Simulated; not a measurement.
```yaml
crystal:
  lattice:
    - [3.00776, 0.00000, 0.00000]
    - [0.00000, 4.25361, 0.00000]
    - [0.00000, 0.00000, 21.14744]
  atoms:
    - { symbol: Mg, position: [0.00000, 0.00000, 0.99875] }
    - { symbol: O, position: [0.00000, 0.50000, 0.00028] }
    - { symbol: Mg, position: [0.50000, 0.50000, 0.07368] }
    - { symbol: O, position: [0.50000, 0.00000, 0.07354] }
    - { symbol: Mg, position: [0.00000, 0.00000, 0.14347] }
    - { symbol: O, position: [0.00000, 0.50000, 0.14357] }
    - { symbol: Mg, position: [0.50000, 0.50000, 0.21513] }
    - { symbol: O, position: [0.50000, 0.00000, 0.21514] }
    - { symbol: Mg, position: [0.00000, 0.00000, 0.28605] }
    - { symbol: O, position: [0.00000, 0.50000, 0.28605] }
    - { symbol: Mg, position: [0.50000, 0.50000, 0.35723] }
    - { symbol: O, position: [0.50000, 0.00000, 0.35724] }
    - { symbol: Mg, position: [0.00000, 0.00000, 0.42833] }
    - { symbol: O, position: [0.00000, 0.50000, 0.42833] }
    - { symbol: Mg, position: [0.50000, 0.50000, 0.49942] }
    - { symbol: O, position: [0.50000, 0.00000, 0.49941] }
    - { symbol: Mg, position: [0.00000, 0.00000, 0.57060] }
    - { symbol: O, position: [0.00000, 0.50000, 0.57060] }
    - { symbol: Mg, position: [0.50000, 0.50000, 0.64152] }
    - { symbol: O, position: [0.50000, 0.00000, 0.64152] }
    - { symbol: Mg, position: [0.00000, 0.00000, 0.71318] }
    - { symbol: O, position: [0.00000, 0.50000, 0.71308] }
    - { symbol: Mg, position: [0.50000, 0.50000, 0.78297] }
    - { symbol: O, position: [0.50000, 0.00000, 0.78311] }
    - { symbol: Mg, position: [0.00000, 0.00000, 0.85790] }
    - { symbol: O, position: [0.00000, 0.50000, 0.85638] }
    - { symbol: Ga, position: [0.50000, 0.50000, 0.92833] }
    - { symbol: N, position: [0.50000, 0.00000, 0.92833] }
```

All values below come from PBE (plane waves to 420 eV, PAW). Scalar-relativistic, without spin–orbit coupling; PBE gaps are too small against experiment. Its k-point mesh 8×6×1, Fermi–Dirac width 0.01 eV.

This cell holds two materials in layers. Name them, and give its gap.

A (110) superlattice of 13 layers of MgO and 1 of GaN (both in the rock salt type), in-plane lattice that of MgO; the cell holds Mg13O13Ga1N1 (GaN held in this type, which need not be the stable form).
| Property | Value |
|---|---|
| strain of bulk GaN held on this lattice, in plane and along the normal | -0.34 %, then +0.15 % |
| PBE gap of the superlattice over the mesh and listed points off it | 0.98 eV |
